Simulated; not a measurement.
Pressure series in BiFeO3

Start from BiFeO$_{3}$ (space group P4mm, No. 99; a = 3.697 Å, c = 4.800 Å; ferromagnetic; a cell from a computed database, its experimental status unchecked; a strongly elongated tetragonal cell with its polar axis along z, not the rhombohedral R3c phase of bulk BiFeO3).

Cell and atoms are relaxed at each pressure.

Level of theory: PBEsol, spin-orbit coupling left out.

Notes on the quantities. enthalpy: H = E + PV relative to the base's energy.

| change | shortest interatomic distance | c/a ratio | enthalpy | density |
|---|---|---|---|---|
| base | 1.811 Å | 1.298 | – | 7.92 g/cm³ |
| pressure 0.3 GPa | 1.811 Å | 1.295 | +0.02 eV/atom | 7.95 g/cm³ |
| pressure 0.7 GPa | 1.812 Å | 1.291 | +0.06 eV/atom | 8.00 g/cm³ |
| pressure 1.5 GPa | 1.815 Å | 1.283 | +0.12 eV/atom | 8.09 g/cm³ |
| pressure 3 GPa | 1.819 Å | 1.267 | +0.24 eV/atom | 8.27 g/cm³ |
| pressure 5 GPa | 1.821 Å | 1.249 | +0.40 eV/atom | 8.47 g/cm³ |

Load acts through the strain it causes; cell and atoms are relaxed under it. Stability against distortions was not tested. Competing high-pressure phases were not computed. No Hubbard U is applied and the magnetic state is the run's own (BiFeO3 ferromagnetic); other magnetic orders, which need larger cells, were not tried and can change these results. The ferromagnetic base comes out as a metal here, whereas bulk BiFeO3 is an antiferromagnetic insulator. No dispersion term is included in the PBEsol runs.
